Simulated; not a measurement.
# HfGeO3 (model structure, started from the PbTiO3 type, P4mm, No. 99, 5 atoms in the cell): smallest direct gap on the k points sampled by level of theory

No measured value is used here.

```csv
level (code),value (eV),cell (Å³/atom)
LDA,2.37,13.17
PBEsol,2.37,13.56
PBEsol+SOC,2.23,13.56
r²SCAN,2.70,13.71
r²SCAN+SOC,___,13.56
dielectric-dependent PBEsol hybrid,3.65,13.56
HSE06,___,13.56
HSE06+SOC,3.50,13.56
PBE0,___,13.56
```

**Question.** Some entries are withheld; supply them.

**Answer.** 
- r²SCAN+SOC, value (eV): 2.57
- HSE06, value (eV): 3.62
- PBE0, value (eV): 4.32

At these levels the smallest gap is indirect and lower: LDA 1.38, PBEsol 1.39, PBEsol+SOC 1.38, r²SCAN 1.66, r²SCAN+SOC 1.65, dielectric-dependent PBEsol hybrid 2.41, HSE06 2.31, HSE06+SOC 2.31, PBE0 3.00 eV. Computed values are for a static lattice. Levels without +SOC have no spin–orbit coupling; where heavier elements are present it shifts gaps, mostly down, and can invert bands.  The dielectric-dependent PBEsol hybrid took an exact-exchange fraction of 0.167 (1/ε∞ as computed). Values are at the PBEsol cell; LDA at the level's own equilibrium cell; PBEsol at the level's own relaxed cell; r²SCAN at the level's own equilibrium cell. Cutoffs and k meshes differ between the levels. The program's density-functional and Hartree–Fock values are scalar-relativistic unless marked +SOC, with PAW data made under PBE.

A model structure was made by putting elements into a prototype or built by hand; it is no filed structure, need not be a known phase, and can be a saddle point held by its symmetry.
